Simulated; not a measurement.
# Worked sum: energy of the reaction between neutral defects in SnO (P4/nmm)

Consider the energy of the reaction between neutral defects in SnO (P4/nmm). Reaction: cell B + 1/2 H2 (gas) → cell A. The sign is products less reactants.

A: a supercell of 72 sites of SnO (P4/nmm) with one empty Sn site amid 4 O; two times H off the lattice sites (1 O at 0.97 Å); the closest two of these centres are 1.2 Å apart, the farthest 2.1 Å; spin state with PBE: run without spin.

B: a supercell of 72 sites of SnO (P4/nmm) with one empty Sn site amid 4 O; H off the lattice sites (1 O at 0.98 Å); the closest two of these centres are 1.2 Å apart; an odd number of electrons; spin state with PBE: no moments.

Setting: static, neutral cells (PAW) whose structures rest at the PBE+D3(BJ) level. The program runs with its default PAW set. Other levels take these structures. The lattices are those relaxed with PBE+D3(BJ), so at other levels the solids can be strained. Larger cells are relaxed from a start prepared with the learned potential CHGNet till forces fall under 0.03 eV/Å, which some starts already meet. The PAW files were made for PBE and serve at the other functionals too. Space groups of crystals are read within 0.01 Å. Spin-orbit coupling is left out. Cell B has symmetry Pm within 0.02 Å and got no random move, so less symmetric positions, which may lie lower, weren't tried.

Total energies of the cells in eV, at zero smearing width. They compare only within one column; the weights balance every element.

```csv
cell,atoms,weight,r2SCAN+D4
A: SnO:2 H_i + V_Sn,73,+1,-231863.68704
B: SnO:H_i + V_Sn,72,−1,-231847.35729
H2 (gas),2,−1/2,-31.89039
```

r2SCAN+D4: (-231863.68704) − (-231847.35729) − 1/2 × (-31.89039) = -0.385 eV.

What follows from the r2SCAN+D4 value: Per mole of the reaction as written, -0.385 eV × 96.485 = -37.1 kJ.
